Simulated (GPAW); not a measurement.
Band structure of Na (P6_3/mmc, 4 atoms in the cell).

```xyz
4
Lattice="4.6132 0.0000 0.0000 -2.3066 3.9952 0.0000 0.0000 0.0000 8.6601" Properties=species:S:1:pos:R:3 pbc="T T T"
Na     2.3066     1.3317     6.4951
Na     0.0000     2.6634     2.1650
Na     0.0000     0.0000     0.0000
Na     0.0000     0.0000     4.3301
```

Computed with PBE, GPAW PAW datasets PBE (gpaw-data 1.0.1) (plane waves; GPAW 25.7.0).

Settings: mode = pw; ecut = 850 eV; xc = PBE; kpts = 6 6 3; mesh shift (steps) = 0 0 0; occupations.name = fermi-dirac; occupations.width = 0.1 eV; nbands = -12; convergence.density = 1e-05 e/electron; symmetry.symmorphic = false; symmetry.tolerance = 0.0005; maxiter = 120; bandpath_npoints = 40.

The starting cell comes from a database of computed structures (which also holds hypothetical and non-ambient phases and stackings), without a prior relaxation at this level.

Levels in eV from the Fermi level, bands 11 to 18:
| point | 11 | 12 | 13 | 14 | 15 | 16 | 17 | 18 |
|---|---|---|---|---|---|---|---|---|
| Γ | -25.11 | -25.11 | -3.16 | -1.13 | -1.12 | 4.47 | 4.50 | 5.58 |
| M | -25.11 | -25.11 | -0.84 | -0.70 | 0.93 | 1.06 | 1.34 | 1.45 |
| K | -25.11 | -25.11 | -0.12 | 0.06 | 0.06 | 1.45 | 1.78 | 1.78 |
| A | -25.11 | -25.11 | -2.64 | -2.64 | 1.32 | 1.32 | 6.00 | 6.00 |
| L | -25.11 | -25.11 | -0.35 | -0.35 | -0.21 | -0.21 | 3.34 | 3.34 |
| H | -25.11 | -25.11 | 0.36 | 0.36 | 0.54 | 0.54 | 0.55 | 0.55 |

Bands cross the Fermi level along this path, so the cell is metallic at this level.
